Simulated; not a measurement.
Start of a relaxation of GaAs/GaAs0.25P0.75 zinc blende (001) superlattice on GaAs (the alloy is one fixed pattern in a 16-atom cell, repeated, and so ordered):

```xyz
96
Lattice="8.1283 0.0000 0.0000 0.0000 8.1283 0.0000 0.0000 0.0000 33.5339" Properties=species:S:1:pos:R:3 pbc="T T T"
Ga     0.0000     0.0000     0.0000
Ga     0.0000     4.0642     0.0000
Ga     4.0642     0.0000     0.0000
Ga     4.0642     4.0642     0.0000
As     2.0321     0.0000     1.4354
As     2.0321     4.0642     1.4354
As     6.0963     0.0000     1.4354
As     6.0963     4.0642     1.4354
Ga     2.0321     2.0321     2.8709
Ga     2.0321     6.0963     2.8709
Ga     6.0963     2.0321     2.8709
Ga     6.0963     6.0963     2.8709
As     0.0000     2.0321     4.3063
As     0.0000     6.0963     4.3063
As     4.0642     2.0321     4.3063
As     4.0642     6.0963     4.3063
Ga     0.0000     0.0000     5.7418
Ga     0.0000     4.0642     5.7418
Ga     4.0642     0.0000     5.7418
Ga     4.0642     4.0642     5.7418
As     2.0321     0.0000     7.1772
As     2.0321     4.0642     7.1772
As     6.0963     0.0000     7.1772
As     6.0963     4.0642     7.1772
Ga     2.0321     2.0321     8.6126
Ga     2.0321     6.0963     8.6126
Ga     6.0963     2.0321     8.6126
Ga     6.0963     6.0963     8.6126
As     0.0000     2.0321    10.0481
As     0.0000     6.0963    10.0481
As     4.0642     2.0321    10.0481
As     4.0642     6.0963    10.0481
Ga     0.0000     0.0000    11.4835
Ga     0.0000     4.0642    11.4835
Ga     4.0642     0.0000    11.4835
Ga     4.0642     4.0642    11.4835
As     2.0321     0.0000    12.9190
As     2.0321     4.0642    12.9190
As     6.0963     0.0000    12.9190
As     6.0963     4.0642    12.9190
Ga     2.0321     2.0321    14.3544
Ga     2.0321     6.0963    14.3544
Ga     6.0963     2.0321    14.3544
Ga     6.0963     6.0963    14.3544
As     0.0000     2.0321    15.7898
As     0.0000     6.0963    15.7898
As     4.0642     2.0321    15.7898
As     4.0642     6.0963    15.7898
Ga     0.0000     0.0000    17.2253
Ga     0.0000     4.0642    17.2253
Ga     4.0642     0.0000    17.2253
Ga     4.0642     4.0642    17.2253
P      2.0321     0.0000    18.5843
P      2.0321     4.0642    18.5843
P      6.0963     0.0000    18.5843
As     6.0963     4.0642    18.5843
Ga     2.0321     2.0321    19.9434
Ga     2.0321     6.0963    19.9434
Ga     6.0963     2.0321    19.9434
Ga     6.0963     6.0963    19.9434
P      0.0000     2.0321    21.3024
P      0.0000     6.0963    21.3024
P      4.0642     2.0321    21.3024
As     4.0642     6.0963    21.3024
Ga     0.0000     0.0000    22.6615
Ga     0.0000     4.0642    22.6615
Ga     4.0642     0.0000    22.6615
Ga     4.0642     4.0642    22.6615
P      2.0321     0.0000    24.0205
P      2.0321     4.0642    24.0205
P      6.0963     0.0000    24.0205
As     6.0963     4.0642    24.0205
Ga     2.0321     2.0321    25.3796
Ga     2.0321     6.0963    25.3796
Ga     6.0963     2.0321    25.3796
Ga     6.0963     6.0963    25.3796
P      0.0000     2.0321    26.7386
P      0.0000     6.0963    26.7386
P      4.0642     2.0321    26.7386
As     4.0642     6.0963    26.7386
Ga     0.0000     0.0000    28.0977
Ga     0.0000     4.0642    28.0977
Ga     4.0642     0.0000    28.0977
Ga     4.0642     4.0642    28.0977
P      2.0321     0.0000    29.4567
P      2.0321     4.0642    29.4567
P      6.0963     0.0000    29.4567
As     6.0963     4.0642    29.4567
Ga     2.0321     2.0321    30.8158
Ga     2.0321     6.0963    30.8158
Ga     6.0963     2.0321    30.8158
Ga     6.0963     6.0963    30.8158
P      0.0000     2.0321    32.1748
P      0.0000     6.0963    32.1748
P      4.0642     2.0321    32.1748
As     4.0642     6.0963    32.1748
```

Calculation: PBE (plane waves to 420 eV, PAW). No spin–orbit coupling. Its k-point mesh 4×4×1, Fermi–Dirac width 0.01 eV.

Held fixed: cell quantities a, b, angles; free forces relaxed under 0.025 eV/Å.

### Question
What does it relax into, and how much energy is released?

### Answer
The energy falls by 0.394 eV, and the end has space group C2, which the start had and the run cannot lower.

```xyz
96
Lattice="8.1283 0.0000 0.0000 0.0000 8.1283 0.0000 0.0000 0.0000 33.4413" Properties=species:S:1:pos:R:3 pbc="T T T"
Ga     0.0131    -0.0013    -0.0280
Ga    -0.0021     4.0654    -0.0431
Ga     4.0515     0.0508     0.0057
Ga     4.0668     4.0113    -0.0098
As     2.0238     0.0080     1.4314
As     2.0241     4.0562     1.4076
As     6.1046     0.0076     1.4089
As     6.1047     4.0560     1.4106
Ga     2.0186     2.0376     2.8592
Ga     2.0351     6.0908     2.8429
Ga     6.1099     2.0309     2.8522
Ga     6.0934     6.0969     2.8362
As    -0.0014     2.0336     4.3005
As    -0.0013     6.0946     4.2753
As     4.0656     2.0336     4.2768
As     4.0656     6.0947     4.2791
Ga    -0.0001    -0.0059     5.7207
Ga    -0.0013     4.0700     5.7225
Ga     4.0643     0.0011     5.7138
Ga     4.0655     4.0631     5.7155
As     2.0335    -0.0016     7.1535
As     2.0335     4.0657     7.1535
As     6.0949    -0.0016     7.1535
As     6.0948     4.0657     7.1534
Ga     2.0322     2.0322     8.5889
Ga     2.0335     6.0962     8.5908
Ga     6.0962     2.0335     8.5870
Ga     6.0948     6.0948     8.5889
As    -0.0016     2.0335    10.0243
As    -0.0016     6.0949    10.0242
As     4.0657     2.0335    10.0242
As     4.0657     6.0948    10.0244
Ga    -0.0059    -0.0001    11.4570
Ga     0.0011     4.0643    11.4640
Ga     4.0700    -0.0013    11.4552
Ga     4.0631     4.0655    11.4622
As     2.0336    -0.0014    12.8772
As     2.0336     4.0656    12.9010
As     6.0946    -0.0013    12.9025
As     6.0947     4.0656    12.8986
Ga     2.0376     2.0186    14.3186
Ga     2.0309     6.1099    14.3255
Ga     6.0908     2.0351    14.3348
Ga     6.0969     6.0934    14.3415
As     0.0080     2.0238    15.7463
As     0.0076     6.1046    15.7688
As     4.0562     2.0241    15.7701
As     4.0560     6.1047    15.7671
Ga    -0.0013     0.0131    17.2058
Ga     0.0508     4.0515    17.1720
Ga     4.0654    -0.0021    17.2208
Ga     4.0113     4.0668    17.1876
P      2.0243     0.0072    18.5358
P      2.0235     4.0568    18.5567
P      6.1041     0.0082    18.5572
As     6.1029     4.0575    18.5509
Ga     2.0317     2.0155    19.8945
Ga     1.9850     6.1118    19.8633
Ga     6.0954     1.9880    19.9439
Ga     6.1477     6.1422    19.9132
P      0.0150     2.0166    21.2405
P      0.0176     6.1124    21.2608
P      4.0485     2.0142    21.2603
As     4.0506     6.1102    21.2586
Ga     0.0122     0.0165    22.6045
Ga     0.0461     4.0489    22.5580
Ga     4.0537     0.0443    22.6551
Ga     4.0143     4.0157    22.6085
P      2.0170     0.0156    23.9578
P      2.0146     4.0477    23.9571
P      6.1122     0.0178    23.9593
As     6.1103     4.0499    23.9581
Ga     2.0197     2.0197    25.3095
Ga     1.9861     6.1072    25.2627
Ga     6.1072     1.9861    25.3564
Ga     6.1461     6.1461    25.3095
P      0.0156     2.0170    26.6612
P      0.0178     6.1122    26.6598
P      4.0477     2.0146    26.6619
As     4.0499     6.1103    26.6609
Ga     0.0165     0.0122    28.0146
Ga     0.0443     4.0537    27.9640
Ga     4.0489     0.0461    28.0610
Ga     4.0157     4.0143    28.0105
P      2.0166     0.0150    29.3786
P      2.0142     4.0485    29.3588
P      6.1124     0.0176    29.3582
As     6.1102     4.0506    29.3604
Ga     2.0155     2.0317    30.7246
Ga     1.9880     6.0954    30.6751
Ga     6.1118     1.9850    30.7558
Ga     6.1422     6.1477    30.7058
P      0.0072     2.0243    32.0832
P      0.0082     6.1041    32.0619
P      4.0568     2.0235    32.0623
As     4.0575     6.1029    32.0682
```
